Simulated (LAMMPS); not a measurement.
LAMMPS 22 Jul 2025, classical MD, BKS: SiO2, 3000 atoms.

| Property | Value |
|---|---|
| task | MD, nve |
| potential | BKS |
| copies of the repeat unit | 5×5×5 |
| shape (slab and sphere leave vacuum in the box) | bulk |
| steps | 200 |
| timestep | 1 fs |
| neighbor skin | 2 Å |
| neigh_modify | every 1 delay 0 check yes |
| thermo | 50 |
| kspace_style | pppm |
| pair cutoff | 12 Å |
| newton | on (default) |
| atom_modify sort (bins of 2 Å where set) | 1000 (default) |
| comm_style | brick (default) |
| box | 36.5 × 36.5 × 36.5 Å |
| start | generated ideal β-cristobalite lattice, warmed in an untimed run |

All runs start from one configuration, warmed at this fixed volume for 1000 steps under a thermostat at 1200 K. The reference run has a mean temperature of 1210 K and a mean pressure of -1.2 GPa.

Differences are taken against the run with kspace_accuracy = 1e-08, kspace_modify order 7; no run here is proven converged. Each setting ran once; only counts and results are compared.

Measured:

```tsv
setting	k-space grid	energy against the reference	difference in forces on 48 atoms (largest component)
the reference	75×75×75	—	—
kspace_accuracy = 1e-06, kspace_modify order 5 diff ik (default)	64×64×64	+0.0039 meV/atom	0.021 meV/Å
kspace_accuracy = 0.0001, kspace_modify order 5 diff ik (default)	24×24×24	+0.43 meV/atom	5.1 meV/Å
kspace_accuracy = 0.001, kspace_modify order 5 diff ik (default)	15×15×15	+4.3 meV/atom	6.2 meV/Å
kspace_accuracy = 0.01, kspace_modify order 5 diff ik (default)	9×9×9	+48 meV/atom	40 meV/Å
kspace_accuracy = 0.1, kspace_modify order 5 diff ik (default)	4×4×4	+1000 meV/atom	470 meV/Å
```

**Question.** Estimate the difference from the reference for kspace_accuracy = 1e-05, kspace_modify order 5 diff ik (default).

**Answer.** k-space grid: 40×40×40; energy against the reference: +0.036 meV/atom; difference in forces on 48 atoms (largest component): 0.11 meV/Å. Total energies are compared; such shifts often cancel in part in energy differences. Energies and forces are those of the first step; by LAMMPS's own estimate the reference reaches a relative force accuracy of 4e-07.
